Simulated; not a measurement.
A calculation on SnSeS (P3m1, No. 156, 3 atoms in the cell; start mp-1218912) returned lattice constant a 3.754 Å, lattice parameter c 5.912 Å, cohesive energy 3.62 eV/atom.

Problem. Which level of theory produced these numbers?
A. PBE-D3(BJ)
B. r²SCAN+rVV10
C. r²SCAN
D. PBEsol

Solution. A, PBE-D3(BJ)

The others give: r²SCAN 3.758 Å, 6.395 Å, 3.36 eV/atom; PBEsol 3.734 Å, 6.108 Å, 3.69 eV/atom; r²SCAN+rVV10 3.744 Å, 6.099 Å, 3.55 eV/atom.

Unless a cell is named, each level is at its own relaxed cell (PBE-D3(BJ) 24.05, PBEsol 24.58, r²SCAN 26.07, r²SCAN+rVV10 24.68 Å³/atom).

Caveats: the relaxation could not lower the start's symmetry, so the cell can be a saddle point above a distorted one (r²SCAN, PBEsol, r²SCAN+rVV10, PBE-D3(BJ)). The program's density-functional and Hartree–Fock values are scalar-relativistic unless marked +SOC, with PAW data made under PBE.

A start named mp-… is a Materials Project structure, which need not be a measured phase.
